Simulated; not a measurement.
The parent structure is Ti in the hcp (Mg type) structure (space group P6_3/mmc, No. 194; a = 2.940 Å, c = 4.654 Å; relaxed with 0.1 eV smearing). Axes: x lies along a and z along c of the hexagonal cell.

Structures relaxed with Kohn–Sham DFT with the PBE functional, run with PAW and 420 eV plane waves, without spin-orbit coupling.

Base:

Simulated powder pattern, Co Kα, λ = 1.79026 Å (kinematic, ideal powder, no thermal factors, no anomalous dispersion; the 8 strongest lines at most, above 2 %, up to 2θ = 90°):

```tsv
2θ (°)	I/Imax (%)	hkl
41.17	25	(100)
45.25	25	(002)
47.25	100	(101)
62.82	13	(102)
75.03	15	(110)
85.02	16	(103)
89.37	2.5	(200)
```

One thing is altered: biaxial strain +4.03 %, plane normal [001] (Cartesian); in-plane vectors clamped, the third vector and the atoms free.

Where do the lines fall after the change?


Simulated powder pattern, Co Kα, λ = 1.79026 Å (kinematic, ideal powder, no thermal factors, no anomalous dispersion; the 12 strongest lines at most, above 2 %, up to 2θ = 90°):

```tsv
2θ (°)	I/Imax (%)	hkl
39.51	27	(100)
46.17	100	(101)
46.84	21	(002)
62.89	12	(102)
71.66	16	(110)
85.06	2.6	(200)
86.52	15	(103)
89.59	14	(201)
```

The indices refer to the base's conventional cell; one index is shown for lines that coincide.

Relaxations can't break the symmetry they start with, and stability was not tested. So far from ambient conditions the real material may have changed phase. Run without spin polarisation: Ti.
